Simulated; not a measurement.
AlN: uniaxial strain ε_zz = −2.00 %

Take AlN in the zinc blende structure (space group F-43m, No. 216; a = 4.403 Å) as the base. Axes: x, y, z lie along the cube axes.

One thing is altered: the cell is compressed by 2.00 % along z with no lateral relaxation; the atoms relax in the strained cell.

The values are results of PBE (PAW, no spin-orbit coupling), not measurements. k-mesh 13×13×13 (Γ-centred); smearing 0.05 eV (Fermi–Dirac).

```json
[
 {"quantity": "volume per atom", "base": "10.67 Å³", "changed": "10.46 Å³", "shift": "-0.21 Å³"},
 {"quantity": "space group", "base": "F-43m (No. 216)", "changed": "I-4m2 (No. 119)", "shift": "–"},
 {"quantity": "shortest interatomic distance", "base": "1.907 Å", "changed": "1.894 Å", "shift": "-0.013 Å"},
 {"quantity": "energy relative to the base (free energy F)", "base": "0 meV/atom", "changed": "+3.8 meV/atom", "shift": "+3.8 meV/atom"},
 {"quantity": "pressure (mean of the normal stresses, compression positive)", "base": "0.0 kbar", "changed": "40.2 kbar", "shift": "+40.2 kbar"},
 {"quantity": "band gap", "base": "3.31 eV", "changed": "3.21 eV", "shift": "-0.10 eV"},
 {"quantity": "gap character", "base": "–", "changed": "indirect, Γ → M", "shift": "–"},
 {"quantity": "smallest direct gap", "base": "3.98 eV", "changed": "4.10 eV", "shift": "+0.12 eV"},
 {"quantity": "electron mass", "base": "0.53 mₑ along k, 0.33 mₑ across (at X)", "changed": "0.52 mₑ along k, 0.34 mₑ across (at X)", "shift": "–"},
 {"quantity": "hole mass", "base": "–", "changed": "0.31 mₑ along z, 1.4 mₑ across (at Γ)", "shift": "–"},
 {"quantity": "valence-band top at Γ (three highest levels, from the VBM)", "base": "0.00, 0.00, 0.00 eV", "changed": "0.00, -0.08, -0.08 eV", "shift": "–"},
 {"quantity": "valley order (the lowest conduction-band minima on the path, energy above the VBM, named in the base's zone)", "base": "X along ⟨100⟩ 3.31 eV; Γ 3.98 eV", "changed": "X along [001] 3.21 eV; X along [100] 3.30 eV; Γ 4.10 eV", "shift": "–"},
 {"quantity": "stress (xx, yy, zz, yz, xz, xy; compression positive)", "base": "–", "changed": "(3.20, 3.20, 5.66, 0.00, 0.00, 0.00) GPa", "shift": "–"}
]
```

Final structure:

```
CELL_PARAMETERS angstrom
      0.00000     2.20159     2.15756
      2.20159     0.00000     2.15756
      2.20159     2.20159     0.00000
ATOMIC_POSITIONS crystal
  Al 0.00000 0.00000 0.00000
  N  0.25000 0.25000 0.25000
```

Effective masses come from finite differences of ±0.01 Å⁻¹. Along k means along the line from Γ to the band edge. No phonon test of stability was made. This is not the structure that AlN has at room temperature and ambient pressure. k-point labels follow each cell's own Brillouin zone.
